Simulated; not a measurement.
**BeTe: energy against volume**

BeTe (zinc blende, F-43m, 22.003 Å³/atom at rest, cube axes along x, y and z) under an equal strain ε along all three axes. PBEsol in a plane-wave DFT program (PAW, default set), 420 eV, 10×10×10 Γ-centred mesh, Fermi-Dirac smearing 0.05 eV; ions are relaxed within the symmetry of each cell.

Here V stands for volume and E for E less E0.

| volume (Å³/atom) | E less E0 (meV/atom) | pressure (GPa) |
|---|---|---|
| 20.709 | 15.92 | 4.14 |
| 21.028 | 8.83 | 3.00 |
| 21.349 | 3.87 | 1.94 |
| 21.675 | 0.96 | 0.94 |
| 22.003 | 0.00 | 0.01 |
| 22.335 | 0.90 | -0.87 |
| 22.670 | 3.58 | -1.69 |
| 23.008 | 7.97 | -2.46 |
| 23.350 | 13.99 | -3.18 |
| 24.043 | ? | ? |

### Question
Fit E against V with the third-order Birch-Murnaghan form, a cubic in V^(-2/3), and predict the withheld value at V = 24.043.

### Answer
With u = V^(-2/3) - 0.127, the rows have u = 0.005605, 0.004261, 0.002942, 0.001635, 0.000354, -0.000911, -0.002157, -0.003382, -0.004592. Least squares gives E = 0.063 - 393.7·u + 574851·u² + 27519·u³. Residuals (row less fit): -0.001, 0.005, -0.011, 0.004, 0.004, 0.001, -0.007, 0.001, 0.000; standard error 0.007 (degrees of freedom: 5). Its minimum lies at u = 0.000342, so V0 = (0.127342)^(-3/2) = 22.01. There d²E/du² = 1150000 and d³E/du³ = 165100, so B0 = (4/9) × 22.01^(-7/3) × 1150000 × 0.160218 = 60.3 GPa (the last factor turns the table's units into GPa). At the withheld row, u = -0.006956, so E = 0.063 - 393.7 × (-0.006956) + 574851 × (-0.006956)² + 27519 × (-0.006956)³ = 30.607 meV/atom. The calculation gives 30.63 meV/atom, 0.023 meV/atom above the prediction (0.1 % of the range of E in the table). The row lies outside the fitted rows, so this is an extrapolation. From the scatter of the fitted rows alone, a prediction at this place has a standard error of 0.027 meV/atom, so the miss is 0.9 times that.

Other structures, which can take over under pressure, weren't tried. Rows are the converged runs of the series near zero and its far end; series whose fitted rows scatter by over a few per cent of the range, as at a crossing or softening among them, aren't shown in this form.
